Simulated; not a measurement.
## Amorphous In24Al6Zn9O54

Preparation: random packing, a CHGNet melt and quench, and a DFT relaxation. O atoms were pushed apart under 1.9 Å during the dynamics, to hinder bonds among them. The hot cell started wider than the set density and was brought back towards it in steps. It is the lowest in DFT energy of 4 quenches. It is a model cell: composition and starting density were chosen by hand, and all elements were melted together. No dispersion term was used. It was annealed in between by ab initio MD, 121 steps of 2.0 fs from 1320 K.

Methods: PBE, scalar-relativistic without spin-orbit coupling; r2SCAN, scalar-relativistic without spin-orbit coupling; HSE06, scalar-relativistic without spin-orbit coupling. Geometry, pressure, stress and energy are those of the PBE run. Its sampling: a 2×2×2 Γ-centred mesh; Fermi-Dirac width 0.02 eV; no spin polarisation. Other functionals are single points at the zone centre (r2SCAN at 500 eV; exact exchange cut at the cell's faces), free to take moments where seeds were set. At PBE the levels at the filled edge of the gap are localised (band-tail or defect states).

```yaml
number_of_atoms_in_the_cell: 93
Density (held, not predicted): 6.20 g/cm^3
volume_per_atom: 12.58 Å³
Pressure on a 2×2×2 Γ-centred mesh: 3.80 GPa
Largest force and stress component on that mesh (the relaxation ran on the zone centre alone): 0.04 eV/Å and 3.9 GPa
Level gap on a 2×2×2 Γ-centred mesh (PBE): 0.59 eV
Level gap at the zone centre (PBE): 0.61 eV
Level gap at the zone centre (r2SCAN): 1.08 eV
Level gap at the zone centre (HSE06): 2.16 eV
```

Cut-offs for bonds: In-In 3.12 Å, In-Al 2.89 Å, In-Zn 2.90 Å, In-O 2.88 Å, Al-Al 2.66 Å, Al-Zn 2.67 Å, Al-O 2.18 Å, Zn-Zn 2.68 Å, Zn-O 2.58 Å, O-O 1.58 Å. Two cations that share two anions don't count as bonded, nor two that share one unless they lie closer than In-In 3.04 Å, In-Al 2.81 Å, In-Zn 2.82 Å, Al-Al 2.59 Å, Al-Zn 2.60 Å, Zn-Zn 2.61 Å.

* **Mean coordination of In by anions**: 5.71 (1 with 4, 5 with 5, 18 with 6)
* **Mean coordination of Al by anions**: 4.33 (4 with 4, 2 with 5)
* **Mean coordination of Zn by anions**: 4.44 (6 with 4, 2 with 5, 1 with 6)
* **Mean coordination of O**: 3.76 (16 with 3, 35 with 4, 3 with 5)
* **Mean In-O bond**: 2.216 Å (spread 0.138 Å, 137 counted)
* **Mean Zn-O bond**: 2.046 Å (spread 0.136 Å, 40 counted)

Its density started from a set value of 6.20 g/cm³. The simulated quench (nominally 88 K/ps over its main leg) is rapid and tends to freeze in more defects than a deposited or slowly cooled glass has. Values belong to this one cell and scatter from quench to quench. The volume was held where the preparation left it and the shape relaxed, at a PBE pressure of 3.8 GPa. Stress components on the final sampling reach 3.9 GPa.
